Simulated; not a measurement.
Method: PBE (plane waves to 420 eV, PAW).

Plane-averaged electrostatic potential energy along the normal, in eV from the Fermi level, for OH on the 1x1 (110) surface of bcc Mo, one in a 2x2 cell, started at the site 'bridge Mo-Mo (span 3.2 Å)':

| z (Å) | V (eV) |
|---|---|
| 5.49 | 4.56 |
| 5.78 | 4.56 |
| 6.07 | 4.55 |
| 6.36 | 4.54 |
| 6.64 | 4.52 |
| 6.93 | 4.48 |
| 7.22 | 4.40 |
| 7.51 | 4.23 |
| 7.80 | 3.91 |
| 8.09 | 3.27 |
| 8.38 | 2.03 |
| 8.67 | -0.41 |
| 8.96 | -5.93 |
| 9.24 | -14.58 |
| 9.53 | -21.60 |
| 9.82 | -22.85 |
| 10.11 | -17.68 |
| 10.40 | -9.25 |
| 10.69 | -3.50 |
| 10.98 | -4.31 |
| 11.27 | -11.28 |
| 11.56 | -19.59 |
| 11.84 | -23.59 |
| 12.13 | -20.85 |
| 12.42 | -12.96 |
| 12.71 | -4.99 |
| 13.00 | -2.11 |
| 13.29 | -5.10 |
| 13.58 | -13.10 |
| 13.87 | -20.89 |
| 14.16 | -23.51 |
| 14.44 | -19.40 |
| 14.73 | -11.04 |
| 15.02 | -4.04 |
| 15.31 | -2.99 |
| 15.60 | -8.29 |
| 15.89 | -16.81 |
| 16.18 | -22.65 |
| 16.47 | -22.30 |
| 16.76 | -15.96 |
| 17.04 | -7.50 |
| 17.33 | -2.48 |
| 17.62 | -0.59 |
| 17.91 | 0.74 |
| 18.20 | 2.08 |
| 18.49 | 2.53 |
| 18.78 | 2.36 |
| 19.07 | 2.82 |
| 19.36 | 2.99 |
| 19.64 | 3.06 |
| 19.93 | 3.09 |
| 20.22 | 3.10 |
| 20.51 | 3.11 |
| 20.80 | 3.12 |
| 21.09 | 3.12 |
| 21.38 | 3.12 |
| 21.67 | 3.12 |
| 21.96 | 3.12 |
| 22.24 | 3.12 |
| 22.53 | 3.12 |
| 22.82 | 3.12 |
| 23.11 | 3.12 |

Model: 18-atom slab, 6.5 Å thick at the start under the adsorbate (thin: gaps and levels are the slab's own), 6x6x1 mesh, Fermi-Dirac 0.1 eV, dipole correction, 8 atoms held, the rest relaxed; symmetry of the start imposed; no spin, no spin-orbit, no U, no dispersion correction. At the end it is bonded to 3 Mo. In PBE it is, or lies within 0.03 eV of, the lowest of the starts that converged.

Problem. The surface cell has an area of 28.26 Å². What dipole along the normal does the step between the two vacuum levels imply?

Solution. the top vacuum level lies 1.44 eV below the bottom one; p = −ε₀ A ΔV (ε₀ = 0.005526 e/(V·Å)) gives 0.23 e·Å a cell.
